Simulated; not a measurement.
Abridged output:

```
Pseudopotential: Mo, paw, valence charge 14
Pseudopotential: Se, paw, valence charge 16
Crystal: 6 atoms, lattice volume = 123.833 Å³
Basis set: ecut = 500 eV, 3119 PW (Γ), exchange–correlation on 100×100×384 points (64 copies of the dense FFT grid, shifted against one another)
Bands: 52, of which v1, the nominal top of the filled ones, is band 46 counted from 1 (45 counted from 0)
Symmetry: 24 space group operations
k-points: 32 of 363
Functional: x = r2scan, c = r2scan + rvv10(b = 11.95, C = 0.0093); τ floored in thin density (d = 2e-4 eV/Å³)
SCF iter   1: F=—  HF=-31845.026510 eV  |F-HF|=—  |Δ(HF+E_count)|=         —  Δρ=4.34e-2  dr2=3.93e0  dr2_τ=7.01e-2  ethr=3.10e-3  ⟨swp⟩=6.1  Hψ=5872  notcnv=0
SCF iter   2: F=—  HF=-31844.454254 eV  |F-HF|=—  |Δ(HF+E_count)|=   5.72e-1  Δρ=2.49e-2  dr2=1.54e0  dr2_τ=2.89e-2  ethr=3.10e-3  ⟨swp⟩=2.0  Hψ=2519  notcnv=0  defer=5
SCF 1 converged in 11 iterations: F = -31844.212981 eV  dr2 = 1.29e-10
SCF converged after 11 iterations
Free energy (F): -31844.212981 eV
Internal energy: -31844.212980 eV  (E = F + TS)
E sigma→0 (E₀):  -31844.212981 eV
Entropy (-TS):   -0.000001 eV (-0.000 meV/atom)
Fermi energy:    11.980455 eV
--- Forces (eV/Å), atoms counted from 1 ---
  atom   1  Mo     0.00000000    -0.00000000    -0.00000000
  atom   2  Mo     0.00000000     0.00000000     0.00000000
  atom   3  Se    -0.00000000    -0.00000000    -0.00046817
  atom   4  Se     0.00000000     0.00000000    -0.00046817
  atom   5  Se    -0.00000000     0.00000000     0.00046817
  atom   6  Se    -0.00000000    -0.00000000     0.00046817
--- Stress (GPa, compression-positive) ---
       -0.003505       0.000000      -0.000000
        0.000000      -0.003505      -0.000000
       -0.000000      -0.000000      -0.007372
  P = ⅓ Tr σ = -0.0048 GPa (-0.048 kbar)
```

Problem. What was computed, and what are the main results?

Solution. MoSe2, 6 atoms in the cell, with plane-wave PAW DFT at the r2SCAN+rVV10 level (500 eV), scalar-relativistic without spin-orbit coupling, earlier PAW set. The last SCF converged to F = -31844.212981 eV, or -5307.3688 eV per atom, at a pressure of 0.00 GPa. The total energy compares only with runs of the same code, potentials and settings.

Whether these cells are dynamically stable was not tested. The cell is MoSe₂ in the 2H-MoS2 type structure (space group P6_3/mmc, No. 194; layered, stacked along the Cartesian z axis).
